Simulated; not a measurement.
Worked sum: energy of one form of TaNO over another

This concerns the energy of one form of TaNO over another. The value is E(A) − E(B), in meV per atom.

A: TaNO (Imma), 6 atoms in the cell; this is a structure built by hand that this text hasn't matched to a measured one.
```
CELL_PARAMETERS angstrom
      0.00000    -3.83459     0.00000
      4.07912     0.00000     0.00000
     -2.03956     1.91730     5.05453
ATOMIC_POSITIONS crystal
  Ta 0.88998 0.63998 0.27996
  Ta 0.11002 0.36002 0.72004
  N  0.08545 0.83545 0.67089
  O  0.33209 0.58209 0.16417
  N  0.91455 0.16455 0.32911
  O  0.66791 0.41791 0.83583
```

B: TaNO (P2₁/c), 12 atoms in the cell.
```xyz
12
Lattice="5.0032 0.0000 -0.0070 0.0000 5.0609 0.0000 -0.8740 0.0000 5.1466" Properties=species:S:1:pos:R:3 pbc="T T T"
Ta     0.8428     2.2986     3.6832
Ta     3.2863     2.7623     1.4564
Ta     2.8493     4.8290     4.0297
Ta     1.2798     0.2319     1.1099
N      1.3645     3.7655     5.0353
N      2.7646     1.2954     0.1043
N      2.3276     1.2351     2.6776
N      1.8015     3.8258     2.4620
O      0.0070     1.6451     1.7883
O      4.1221     3.4158     3.3513
O      4.5591     4.1756     0.7780
O     -0.4300     0.8853     4.3616
```

The program with PAW potentials; structures come from PBE relaxations, nuclei static, no net charge. The program runs with its PAW set soft_1. Other levels take these structures. The lattices are those relaxed with PBE, so at other levels the solids can be strained, which adds to the spread. A dispersion term (D3(BJ), or D4 for r2SCAN) was computed beside these levels and is taken off wherever the name lacks it. Space groups of crystals are read within 0.01 Å. Spin-orbit coupling is left out.

Total energies of the cells in eV, at zero smearing width. They compare only within one column; the weights balance every element.

```csv
cell,atoms,weight,PBE,RPBE
A: TaNO (Imma),6,+2,-21775.58164,-21807.29171
B: TaNO (P2₁/c),12,−1,-43551.86560,-43614.82068
```

PBE: 2 × (-21775.58164) − (-43551.86560) = 0.702 eV; dividing by 12 atoms gives 59 meV/atom.

RPBE: 2 × (-21807.29171) − (-43614.82068) = 0.237 eV; dividing by 12 atoms gives 20 meV/atom.

What follows from the PBE value: Against the thermal energy at 300 K, k_BT = 25.9 meV, the difference of 58.5 meV per atom is 2.3 k_BT. To turn the order at 1000 K, where k_BT = 86.2 meV, the higher one would need 0.68 k_B per atom more entropy.
